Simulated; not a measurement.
## The (110) surface of bcc Ta, a cell of two sites (a+b, b-a), one Ta site of the top plane empty (bottom of the slab: a bare face, its two planes held)

The numbers are results of PBE (plane waves to 420 eV, PAW), not measurements.

Set-up: 11 atoms, 11.7 Å thick at the start; mesh 11x8x1; 0.1 eV smearing; dipole correction on; 4 atoms held, the rest relaxed; start symmetry kept, larger cells not searched; no spin, no spin-orbit, no U. In PBE it is, or lies within 0.01 eV a 1x1 cell of, the lowest of the 2 structures of its composition computed so far; larger cells were not tried.

The work function of the top face comes out as 3.31 eV. The energy released by relaxation is 0.91 eV and the cost is around 14 core-minutes (rough).
